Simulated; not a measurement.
We consider BaFI (P4/nmm, No. 129), described by dielectric-dependent PBEsol hybrid (plane waves, PAW).

Excerpt of the program's output:

```
WARN output.stress: scf.exx.energy_threshold = 1e-6 eV is looser than the 6e-8 eV advised for a stress under a hybrid functional (1e-8 eV for each atom of the …
Crystal: 6 atoms, lattice volume = 172.455 Å³
Basis set: ecut = 460 eV, 3815 PW (Γ), exchange–correlation on 72×72×120 points (8 copies of the dense FFT grid, shifted against one another)
Bands: 41, of which v1, the nominal top of the filled ones, is band 34 counted from 1 (33 counted from 0)
Symmetry: 16 space group operations
Space group: P4/nmm (ITA 129), of the structure as read, at distance tolerance 5.6e-5 Å
k-points: 30 of 144
SCF iter   1: F=—  HF=-28202.612977 eV  |F-HF|=—  |Δ(HF+E_count)|=         —  Δρ=8.16e-3  dr2=8.27e-2
SCF iter   2: F=—  HF=-28202.603533 eV  |F-HF|=—  |Δ(HF+E_count)|=   9.44e-3  Δρ=5.35e-3  dr2=3.11e-2
  ...
Crystal: 6 atoms, lattice volume = 172.455 Å³
Initial density: handed on by an earlier stage of this run
Functional: x = 0.7376417913383497 pbesol(κ = 0.804, μ = 0.12345679012345678) + 0.2623582086616503 exact, c = pbesol(β = 0.046)
Crystal: 6 atoms, lattice volume = 172.455 Å³
SCF iter   6: F=—  HF=-28322.750412 eV  |F-HF|=—  |Δ(HF+E_count)|=   1.90e-8  Δρ=2.23e-6  dr2=5.71e-9
SCF iter   7: F=-28322.750412 eV  HF=-28322.750412 eV  |F-HF|=7.28e-11  |Δ(HF+E_count)|=   1.93e-9  Δρ=2.37e-7  dr2=9.83e-11
SCF 3 converged in 7 iterations: F = -28322.750412 eV  dr2 = 9.83e-11
Free energy (F): -28322.750412 eV
Internal energy: -28322.750412 eV  (E = F + TS)
E sigma→0 (E₀):  -28322.750412 eV
Fermi energy:    7.927279 eV
--- Forces (eV/Å), atoms counted from 1 ---
  atom   1  Ba    -0.00000000     0.00000000    -0.15701304
  atom   2  Ba     0.00000000     0.00000000     0.15701304
  atom   3  I      0.00000000     0.00000000     0.00894735
  atom   4  I     -0.00000000     0.00000000    -0.00894735
  atom   5  F     -0.00000000     0.00000000    -0.00000000
  atom   6  F      0.00000000     0.00000000     0.00000000
--- Stress (GPa, compression-positive) ---
       -1.359188       0.000000      -0.000000
        0.000000      -1.359188       0.000000
       -0.000000       0.000000      -1.006474
  P = ⅓ Tr σ = -1.2416 GPa (-12.416 kbar)
```

Problem. Write an input file that could have produced this run (the log leaves some choices open).

Solution. Several could match; the one computed here: 
Input:
```yaml
crystal:
  lattice:
    - [4.654, 0.0, 0.0]
    - [0.0, 4.654, 0.0]
    - [0.0, 0.0, 7.962]
  atoms:
    - { symbol: Ba, position: [0.5, 0.0, 0.1704] }
    - { symbol: Ba, position: [0.0, 0.5, 0.8296] }
    - { symbol: I, position: [0.5, 0.0, 0.6522] }
    - { symbol: I, position: [0.0, 0.5, 0.3478] }
    - { symbol: F, position: [0.0, 0.0, 0.0] }
    - { symbol: F, position: [0.5, 0.5, 0.0] }
  host: atoms
basis:
  ecutwfc: 460
  ecutrho_ratio: 4
  xc_grid: 2
kpoints:
  mp_grid: { grid: [6, 6, 4] }
hamiltonian:
  xc:
    exchange: pbesol
    correlation: pbesol
    exx: { coeff: inverse_dielectric }
  dispersion: none
  pseudopotentials: { kind: paw }
scf:
  occupations: { method: fermi_dirac, width: 0.01 }
  convergence: { dr2_threshold: 0.0000000006 }
output:
  forces: true
  stress: true
  eigenvalues: true
```

The PAW data were made under PBE.

Note: cell and atoms aren't relaxed at this level (largest force component 0.16 eV/Å, pressure -1.2 GPa).

It cost around 11 core-minutes (rough) of CPU time.
